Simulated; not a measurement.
Reference: BeSe (F-43m), r2SCAN with spin-orbit coupling, rigid bands (plane waves, PAW); axes and stresses refer to this cell.

```yaml
crystal:
  lattice:
    - [0.00000, 2.58108, 2.58108]
    - [2.58108, 0.00000, 2.58108]
    - [2.58108, 2.58108, 0.00000]
  atoms:
    - { symbol: Be, position: [0.00000, 0.00000, 0.00000] }
    - { symbol: Se, position: [0.25000, 0.25000, 0.25000] }
```

electron conductivity mass: 0.36 mₑ
Seebeck coefficient, n-type 1e19 cm⁻³: -273 μV/K
hole conductivity mass: 0.59 mₑ

Change: biaxial stress xx = yy = -2 GPa (compression positive). What happens to electron conductivity mass, Seebeck coefficient, n-type 1e19 cm⁻³, hole conductivity mass?

electron conductivity mass goes up to 0.37 mₑ; Seebeck coefficient, n-type 1e19 cm⁻³ drops in size to -192 μV/K; hole conductivity mass shrinks to 0.56 mₑ.

Change: uniaxial stress zz = 2 GPa (compression positive). What happens to electron conductivity mass, Seebeck coefficient, n-type 1e19 cm⁻³, hole conductivity mass?

electron conductivity mass moves little, to 0.36 mₑ; Seebeck coefficient, n-type 1e19 cm⁻³ drops in size to -190 μV/K; hole conductivity mass shrinks to 0.55 mₑ.

Masses are for dilute carriers at 300 K, harmonic means over directions unless an axis is named. Seebeck coefficients are for the stated density at 300 K, with one relaxation time for all states and whether or not that doping can be reached. Stresses and pressures are the targets of the relaxation.  The structure type is held under load, also where the real crystal would transform.
